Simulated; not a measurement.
## How far to go with the plane-wave cutoff: AlFe3 (I4mm, 4 atoms in the cell)

```yaml
crystal:
  lattice:
    - [0.00000, 2.87270, 2.87270]
    - [2.87270, 0.00000, 2.87270]
    - [2.87270, 2.87270, 0.00000]
  atoms:
    - { symbol: Al, position: [0.00870, 0.00870, 0.99130] }
    - { symbol: Fe, position: [0.50000, 0.50000, 0.50000], spin: 4.0 }
    - { symbol: Fe, position: [0.25000, 0.25000, 0.25000], spin: 4.0 }
    - { symbol: Fe, position: [0.75000, 0.75000, 0.75000], spin: 4.0 }
```
(The spins are starting values, not results.)

Method of the run: PBEsol, default PAW files made with PBE (plane waves).

Base settings: basis.ecutwfc = 420 eV; kpoints.mp_grid.grid = 6 6 6; hamiltonian.xc = pbesol; hamiltonian.pseudopotentials = {kind: paw} (the program's default PAW files); magnetization.spin_polarized = true; scf.occupations.method = fermi_dirac; scf.occupations.width = 0.1 eV.

The second cell is the first with its lattice scaled by 0.98.

The mesh stays at the base's, so the ladder's end is converged at best in this setting alone.

The first pressure column holds the program's estimate of the finite-basis (Pulay) stress, which hides part of the cutoff error; the other is without it.

Only quantities that move along the ladder and can be compared are tabulated.

The magnetic state is not the same in all runs (site moments differ, or a search went on to a lower state), so steps between rows are not convergence errors alone.

The count of work is k-points × plane waves × bands × iterations; it is no time. 

The starting cell comes from a database of computed structures (which also holds hypothetical and non-ambient phases and stackings), without a prior relaxation at this level. Its lattice was rescaled by up to half a per cent. One atom was moved a little off its site on purpose. The magnetic order is the one reached from the typed start; others were not searched systematically. In the base run, with a pressure of about -7 GPa the cell is away from its equilibrium volume at this level.

Steps (basis.ecutwfc): 145 eV; 170 eV; 190 eV; 210 eV; 230 eV; 250 eV; 295 eV; 335 eV; 380 eV; 420 eV; 460 eV; 505 eV; 565 eV; 630 eV; 735 eV; 840 eV; 1010 eV.

**Question.** What is the coarsest basis.ecutwfc that holds the forces within 0.005 eV/Å of the last step, with all finer ones?

**Answer.** 335 eV, at 0.19 of the last step's count of work; the step before is off by 0.006 eV/Å.

**Question.** What is the coarsest basis.ecutwfc that holds the free energy within 0.5 meV/atom of the last step, with all finer ones?

**Answer.** 630 eV; the step before is off by 0.58 meV/atom.

**Question.** What is the coarsest basis.ecutwfc that holds the energy of the compressed cell less the first within 2 meV/atom of the last step, with all finer ones?

**Answer.** 335 eV, at 0.19 of the last step's count of work; the step before is off by 8.1 meV/atom.

```tsv
basis.ecutwfc	free energy less the last step's (meV/atom)	energy of the compressed cell less the first (meV/atom)	pressure (GPa)	pressure without the Pulay estimate (GPa)	largest difference of a force vector from the last step's (eV/Å)	count of work / last
145 eV	69967.60	-145.61	27.40	-3025.34	0.259	0.052
170 eV	31889.09	-502.68	-92.95	-1580.82	0.287	0.085
190 eV	16671.74	462.17	-26.07	-933.95	0.197	0.087
210 eV	8681.31	174.41	11.93	-539.67	0.063	0.10
230 eV	4417.26	70.16	7.52	-308.25	0.032	0.097
250 eV	2218.28	17.67	1.19	-175.32	0.045	0.13
295 eV	406.97	-1.92	-3.00	-48.79	0.006	0.17
335 eV	63.63	-9.00	-6.40	-15.99	0.004	0.19
380 eV	6.45	-9.61	-7.10	-8.09	0.001	0.24
420 eV	2.35	-10.03	-7.13	-7.22	0.000	0.27
460 eV	1.71	-10.04	-7.13	-7.20	0.000	0.31
505 eV	1.03	-10.03	-7.13	-7.19	0.000	0.36
565 eV	0.58	-10.04	-7.13	-7.15	0.000	0.42
630 eV	0.40	-10.06	-7.14	-7.15	0.000	0.48
735 eV	0.15	-10.06	-7.14	-7.15	0.000	0.61
840 eV	0.07	-10.07	-7.14	-7.14	0.000	0.77
1010 eV	0.00	-10.07	-7.14	-7.14	0.000	1.0
```

The energy difference between the two cells stays within 1 meV/atom of the last step's from 380 eV on, the total only from 565 eV on: much of the error is common to both cells and cancels.

At the lowest cutoff the pressure without the Pulay estimate lies 3020 GPa under the last step's, the usual sign of Pulay stress in an incomplete plane-wave basis.

Keys are those of the program.
